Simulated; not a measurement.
Starting structure for a constructed model of the (100) surface of fcc Ir, a pseudomorphic layer of Sc in the host's stacking (bottom of the slab: a bare face, its two planes held).

```yaml
crystal:
  lattice:
    - [2.73720, 0.00000, 0.00000]
    - [0.00000, 2.73720, 0.00000]
    - [0.00000, 0.00000, 28.50000]
  atoms:
    - { symbol: Ir, position: [0.50000, 0.50000, 0.28485] }
    - { symbol: Ir, position: [0.00000, 0.00000, 0.35277] }
    - { symbol: Ir, position: [0.50000, 0.50000, 0.42068] }
    - { symbol: Ir, position: [0.00000, 0.00000, 0.48859] }
    - { symbol: Ir, position: [0.50000, 0.50000, 0.55650] }
    - { symbol: Ir, position: [0.00000, 0.00000, 0.62441] }
    - { symbol: Sc, position: [0.50000, 0.50000, 0.71515] }
```

The numbers are results of PBE (plane waves to 420 eV, PAW), not measurements.

Model: 7-atom slab, 12.3 Å thick at the start, 14x14x1 mesh, Fermi-Dirac 0.1 eV, dipole correction, 2 atoms held, the rest relaxed; symmetry of the start imposed; no spin, no spin-orbit, no U. Held atoms (counted from 1): 1, 2.

Problem. Which atoms move most when this structure relaxes, how far, and what energy is gained?

Solution. the energy falls by 0.54 eV. It is one candidate, not shown to be the stable structure of the face. Moves over a fifth of the largest (Å, atoms counted from 1):

```json
[
 {"atom": "Sc7", "Δx": "0.00", "Δy": "0.00", "Δz": "-0.56"}
]
```

Path of the relaxation:

```
step  E − E_final (eV)  largest force component (eV/Å)
----  ----------------  ------------------------------
1                0.535                           1.521
2                0.186                           1.027
3                0.036                           0.367
4                0.001                           0.110
5                0.000                           0.080
6                0.000                           0.001
7                0.000                           0.001
```
